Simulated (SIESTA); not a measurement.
Input and output of a self-consistent single point for NaCl (Fm-3m, 2 atoms in the cell) (SIESTA)

Level of theory: GGA PBE, numerical atomic orbitals TZP, PseudoDojo PBE standard norm-conserving potentials (rewritten from UPF to PSML) (SIESTA 5.4.2).

Input as run:

```
# files in the folder: Na.psml Cl.psml (PseudoDojo PBE standard)
SystemName  NaCl
SystemLabel NaCl

NumberOfAtoms                2
NumberOfSpecies              2
%block ChemicalSpeciesLabel
  1 11 Na
  2 17 Cl
%endblock ChemicalSpeciesLabel
LatticeConstant              1.0 Ang
%block LatticeVectors
     0.000000000    2.828460000    2.828460000
     2.828460000    0.000000000    2.828460000
     2.828460000    2.828460000    0.000000000
%endblock LatticeVectors
AtomicCoordinatesFormat      Bohr
%block AtomicCoordinatesAndAtomicSpecies
     0.000000000    0.000000000    0.000000000  1
     5.345014754    5.345014754    5.345014754  2
%endblock AtomicCoordinatesAndAtomicSpecies

XC.functional                GGA
XC.authors                   PBE
PAO.BasisSize                TZP
PAO.EnergyShift              0.01 Ry
MeshCutoff                   350 Ry
%block kgrid.MonkhorstPack
    8   0   0  0.0
    0   8   0  0.0
    0   0   8  0.0
%endblock kgrid.MonkhorstPack
OccupationFunction           FD
ElectronicTemperature        116.05 K

MaxSCFIterations             150
SCF.Mixer.Method             Pulay
SCF.Mixer.Weight             0.1
SCF.Mixer.History            6
SCF.DM.Tolerance             1.0E-05
Diag.ParallelOverK           true
WriteForces                  true
Charge.Mulliken              end
```

Log, with long lists cut:

```
reinit: Reading from file input.fdf

reinit: System Name: NaCl
reinit: System Label: NaCl

coor:   Atomic-coordinates input format  =     Cartesian coordinates
coor:                                            (in Bohr units)

siesta: Atomic coordinates (Bohr) and species
siesta:      0.00000   0.00000   0.00000  1        1
siesta:      5.34501   5.34501   5.34501  2        2

siesta: System type = bulk

initatomlists: Number of atoms, orbitals, and projectors:      2    27    26

siesta: ******************** Simulation parameters ****************************
redata: Spin configuration                          = none
redata: Time-Reversal Symmetry                      = T
redata: Number of Atomic Species                    =        2
redata: Mesh Cutoff                                 =   350.0000 Ry
redata: Net charge of the system                    =     0.0000 |e|
redata: Min. number of SCF Iter                     =        0
redata: Max. number of SCF Iter                     =      150
redata: SCF convergence failure will abort job
redata: SCF mix quantity                            = Hamiltonian
redata: Mix DM or H after convergence               =   F
redata: Recompute H after scf cycle                 =   F
redata: Mix DM in first SCF step                    =   T
redata: No kicks to SCF
redata: DM Mixing Weight for Kicks                  =     0.5000
redata: Require Harris convergence for SCF          =   F
redata: Harris energy tolerance for SCF             =     0.000100 eV
redata: Require DM convergence for SCF              =   T
redata: DM tolerance for SCF                        =     0.000010
redata: Require EDM convergence for SCF             =   F
redata: EDM tolerance for SCF                       =     0.001000 eV
redata: Require H convergence for SCF               =   T
redata: Hamiltonian tolerance for SCF               =     0.001000 eV
redata: Require (free) Energy convergence for SCF   =   F
redata: (free) Energy tolerance for SCF             =     0.000100 eV
redata: Using DFT-D3 dispersion                     =   F
redata: Using Saved Data (generic)                  =   F
redata: Method of Calculation                       = Diagonalization
redata: Electronic Temperature                      =   116.0500 K
redata: Number of TDED substeps                     =        3
redata: Dynamics option                             = Single-point calculation
redata: Save all siesta data in one NC              =   F
redata: ***********************************************************************

%block SCF.Mixers
  Pulay
%endblock SCF.Mixers

%block SCF.Mixer.Pulay
  # Mixing method
  method pulay
  variant stable

  # Mixing options
  weight 0.1000
  weight.linear 0.1000
  history 6
%endblock SCF.Mixer.Pulay

DM_history_depth set to one: no extrapolation allowed by default for geometry relaxation
Size of DM history Fstack: 1
Total number of electrons:    16.000000
Total ionic charge:    16.000000

* ProcessorY, Blocksize:    1  28

* Orbital distribution balance (max,min):    27    27

k-point displ. along   1 input, could be:     0.00    0.50
k-point displ. along   2 input, could be:     0.00    0.50
k-point displ. along   3 input, could be:     0.00    0.50
 Kpoints in:          320 . Kpoints trimmed:          296

siesta: k-grid: Number of k-points = 296
siesta: k-points from Monkhorst-Pack grid
siesta: k-cutoff (effective) =    16.000 Ang
siesta: k-point supercell and displacements
siesta: k-grid:     8     0     0      0.000
siesta: k-grid:     0     8     0      0.000
siesta: k-grid:     0     0     8      0.000

diag: Algorithm                                     = D&C
diag: Parallel over k                               =   F
diag: Use parallel 2D distribution                  =   F
diag: Parallel block-size                           = 28
diag: Parallel distribution                         =     1 x     1
diag: Used triangular part                          = Lower
diag: Absolute tolerance                            =  0.100E-15
diag: Orthogonalization factor                      =  0.100E-05
diag: Memory factor                                 =  1.0000

superc: Internal auxiliary supercell:     7 x     7 x     7  =     343
superc: Number of atoms, orbitals, and projectors:    686   9261   8918

                        Single-point calculation

superc: Internal auxiliary supercell:     7 x     7 x     7  =     343
superc: Number of atoms, orbitals, and projectors:    686   9261   8918

outcell: Unit cell vectors (Ang):
        0.000000    2.828460    2.828460
        2.828460    0.000000    2.828460
        2.828460    2.828460    0.000000

outcell: Cell vector modules (Ang)   :    4.000046    4.000046    4.000046
outcell: Cell angles (23,13,12) (deg):     60.0000     60.0000     60.0000
outcell: Cell volume (Ang**3)        :     45.2564
new_DM -- step:     1
Initializing Density Matrix...

Attempting to read DM from file... Failed...
DM filled with atomic data:

InitMesh: MESH = 40 x 40 x 40 = 64000
InitMesh: Mesh cutoff (required, used) =   350.000   414.556 Ry

stepf: Fermi-Dirac step function

        iscf     Eharris(eV)        E_KS(eV)     FreeEng(eV)     dDmax    Ef(eV) dHmax(eV)
   scf:    1    -1695.746240    -1692.870312    -1692.870312  1.109917 -4.449664  2.968714
   scf:    2    -1692.900116    -1692.885442    -1692.885442  0.029406 -4.662911  2.584957
   scf:    3    -1692.947518    -1692.922477    -1692.922477  0.125452 -5.849509  0.490809
   scf:    4    -1692.926087    -1692.924665    -1692.924665  0.057769 -6.261961  0.136330
   scf:    5    -1692.924431    -1692.924550    -1692.924550  0.004994 -6.307427  0.207690
   scf:    6    -1692.924944    -1692.924765    -1692.924765  0.011675 -6.179956  0.002952
   scf:    7    -1692.924764    -1692.924765    -1692.924765  0.000166 -6.182680  0.008220
   scf:    8    -1692.924766    -1692.924765    -1692.924765  0.000263 -6.177739  0.000176
   scf:    9    -1692.924765    -1692.924765    -1692.924765  0.000000 -6.177744  0.000168

SCF Convergence by DM+H criterion
max |DM_out - DM_in|         :     0.0000002992
max |H_out - H_in|      (eV) :     0.0001677953
SCF cycle converged after 9 iterations

Using DM_out to compute the final energy and forces

siesta: E_KS(eV) =            -1692.9248

siesta: E_KS - E_eggbox =     -1692.9248

siesta: Atomic forces (eV/Ang):
     1    0.000000    0.000000    0.000000
     2    0.000000    0.000000    0.000000
   Tot    0.000000    0.000000    0.000000
   Max    0.000000
   Res    0.000000    sqrt( Sum f_i^2 / 3N )
   Max    0.000000    constrained

Stress tensor Voigt[x,y,z,yz,xz,xy] (kbar):       -0.27       -0.27       -0.27       -0.16       -0.16       -0.16
(Free)E + p*V (eV/cell)    -1692.9171
Target enthalpy (eV/cell)    -1692.9248

siesta: Program's energy decomposition (eV):
siesta: Ebs     =      -372.276477
siesta: Eions   =      2276.610552
siesta: Ena     =       316.799217
siesta: Ekin    =       910.259391
siesta: Enl     =      -341.198811
siesta: Eso     =         0.000000
siesta: Edftu   =         0.000000
siesta: DEna    =         8.256220
siesta: DUscf   =         0.200647
siesta: DUext   =         0.000000
siesta: Ex      =      -291.363554
siesta: Ec      =       -19.267323
siesta: Exc     =      -310.630877
siesta: Eharris =     -1692.924765
siesta: Etot    =     -1692.924765
siesta: FreeEng =     -1692.924765

siesta: Stress tensor (static) (eV/Ang**3):
siesta:    -0.000169   -0.000100   -0.000100
siesta:    -0.000100   -0.000169   -0.000100
siesta:    -0.000100   -0.000100   -0.000169

siesta: Cell volume =         45.256412 Ang**3

siesta: Pressure (static):
siesta:                Solid            Molecule  Units
siesta:           0.00000184          0.00000184  Ry/Bohr**3
siesta:           0.00016866          0.00016866  eV/Ang**3
siesta:           0.27021557          0.27021541  kBar

mulliken: Atomic and Orbital Populations:

Species: Na
Atom  Qatom  Qorb
               2s      3s      3s      3s      2py     2pz     2px     3py
               3pz     3px
   1  9.046   1.991   0.404  -0.345   0.353   2.021   2.021   2.021   0.193
              0.193   0.193

Species: Cl
Atom  Qatom  Qorb
               3s      3s      3s      3py     3pz     3px     3py     3pz
               3px     3py     3pz     3px     3Pdxy   3Pdyz   3Pdz2   3Pdxz
               3Pdx2-y2
   2  6.954   1.471  -0.091   0.380   1.464   1.464   1.464  -0.241  -0.241
             -0.241   0.507   0.507   0.507   0.001   0.001   0.002   0.001

              0.002

mulliken: Qtot =       16.000

Mulliken Atomic Populations:
Atom #   charge [q] valence [e]  Species
     1    -0.045729    9.045729  Na
     2     0.045729    6.954271  Cl
 Total     0.000000
```

The run converged in 9 iterations.

The starting cell has typed, rounded lattice constants, without a prior relaxation at this level. Its lattice was rescaled by up to half a per cent. Values carry the incompleteness of an atom-centred basis.
